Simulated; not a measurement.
**Stackings of Pb-slab on HfS2**

Shifts are of the upper layer in fractions of its own cell; each row is held in its registry by symmetry or ends near it. The vacuum step is the top level less the bottom one. Sheets (HfS2 octahedral (1T); the planes next to the gap being S below and Pb above; layers strained to one cell).

Methods: PBE+D3(BJ) (plane waves to 420 eV, PAW); PBE (plane waves to 420 eV, PAW); r2SCAN (plane waves to 500 eV, PAW). Geometries and values that name no level are of the first. Spin–orbit coupling is left out; with elements this heavy it can move edges by tenths of an eV. A dipole correction is on.

```tsv
registry and contact	space group	spacing (Å)	energy over the lowest (meV/Å²)	vacuum step (eV)
antiparallel, no shift, started at 2.9 Å; facing atoms over hollows or bridges	P3m1	2.95	1.2	-1.18
antiparallel, shifted by (2/3,1/3), started at 2.9 Å; facing atoms over hollows or bridges	P3m1	2.95	0.5	-1.15
parallel, no shift, started at 2.9 Å; facing atoms over hollows or bridges	P3m1	2.92	0.0	-1.16
parallel, shifted by (1/3,2/3), started at 2.9 Å; facing Pb atop S	P3m1	…	1.0	-1.20
parallel, shifted by (2/3,1/3), started at 2.9 Å; facing atoms over hollows or bridges	P3m1	2.97	1.4	-1.17
```

Question: Some entries are withheld; supply them.

Answer: 
- parallel, shifted by (1/3,2/3), started at 2.9 Å; facing Pb atop S, spacing (Å): 3.13
